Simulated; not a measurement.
```
CELL_PARAMETERS angstrom
     -6.28930     6.29665     6.28651
      6.28830    -6.29616     6.28503
      6.29113     6.29799    -6.28602
ATOMIC_POSITIONS crystal
  Pb 0.00472 0.25060 0.74593
  Pb 0.00798 0.50164 0.50012
  Pb 0.00582 0.75401 0.25963
  Pb 0.25030 0.99542 0.74519
  Pb 0.99991 0.00477 0.00498
  Pb 0.23788 0.24471 0.49966
  Pb 0.23264 0.49558 0.25150
  Pb 0.49013 0.75556 0.75373
  Pb 0.24826 0.74922 0.99024
  Pb 0.49307 0.99883 0.50609
  Pb 0.50007 0.23718 0.23711
  Pb 0.75762 0.50039 0.75754
  Pb 0.49360 0.49324 0.98706
  Pb 0.76843 0.76176 0.50632
  Pb 0.76104 0.01104 0.25024
  Pb 0.74970 0.24660 0.00275
  Te 0.50006 0.74973 0.24992
  S  0.49992 0.99975 0.99771
  Se 0.49895 0.24850 0.75042
  Se 0.75223 0.49946 0.24978
  Te 0.50013 0.49983 0.49983
  Te 0.74965 0.75018 0.00029
  Se 0.75102 0.00187 0.75207
  S  0.99796 0.24928 0.25082
  Te 0.74932 0.24946 0.50011
  Se 0.99982 0.49947 0.00005
  Se 0.00244 0.75091 0.75018
  Se 0.24829 0.99906 0.24961
  S  0.00304 0.00179 0.50131
  Te 0.24998 0.25068 0.00096
  S  0.24735 0.49911 0.74770
  Se 0.24868 0.75035 0.50114
```

The mixing enthalpy is taken against the end members in the rock salt type, relaxed in the same cell and mesh.

Method: PBE (plane waves to 420 eV, PAW). No spin–orbit coupling; with elements this heavy it can move edges by tenths of an eV. Its k-point mesh 3×3×3, Fermi–Dirac width 0.01 eV.

### Question
Give the composition and order of this alloy cell, and its volume, bond lengths, mixing enthalpy and gap.

### Answer
A 32-atom cell of Pb(S,Se,Te) started in the rock salt structure, site fractions S 0.250, Se 0.438, Te 0.312, short-range order -0.08 among the nearest mixed sites of the first mixed sublattice (0 is random, a negative value favours unlike neighbours), space group P1 at the end.
```
Quantity                                                                                           Value
----------------------------------------------------------  --------------------------------------------
volume per atom                                                                                 31.12 Å³
Pb–Se bonds (within 1.22 times the sum of covalent radii)   3.141 Å on average, from 3.058 to 3.245 (42)
Pb–Te bonds (within 1.22 times the sum of covalent radii)   3.205 Å on average, from 3.143 to 3.304 (30)
shortest Pb–S bonds alone (longer ones miss that cutoff)     3.007 Å on average, from 2.983 to 3.021 (6)
mixing enthalpy per site of the mixed sublattice                                                  63 meV
departure of the mean lattice parameter from Vegard's line                                        +0.2 %
PBE gap over the mesh and listed points off it                                                   0.27 eV
```
